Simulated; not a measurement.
Take MoSe₂ in the 2H-MoS2 type structure (space group P6_3/mmc, No. 194; a = 3.3054 Å, c = 13.0957 Å; layered, stacked along the Cartesian z axis) as the base. Axes: x lies along a and z along c of the hexagonal cell.

Calculations: r2SCAN+rVV10 (plane waves to 500 eV, PAW, without spin-orbit coupling).

Strains are applied to the cell and any free atomic positions relax.

One change was made to it. Results:

The valence-band top at Γ (three highest levels, from the VBM) goes from 0.00, -0.98, -1.03 eV to 0.00, -0.84, -1.37 eV; the energy increases by 33 meV/atom; the largest internal atomic displacement comes out as 0.074 Å.

Question: Which change produced these results?
(A) strain tensor (xx, yy, zz, yz, xz, xy) = (−1.77, +1.78, +0.88, +1.19, −1.06, −0.68) %
(B) isotropic strain −2.71 %
(C) isotropic strain −2.91 %

Answer: C, isotropic strain −2.91 %. For comparison, the valence-band top at Γ in the other runs: strain tensor (xx, yy, zz, yz, xz, xy) = (−1.77, +1.78, +0.88, +1.19, −1.06, −0.68) % gives 0.00, -1.00, -1.01 eV; isotropic strain −2.71 % gives 0.00, -0.85, -1.35 eV.

The levels and masses belong to the bands next to the band gap. Stability against distortions was not tested.

The program is an electronic-structure code.
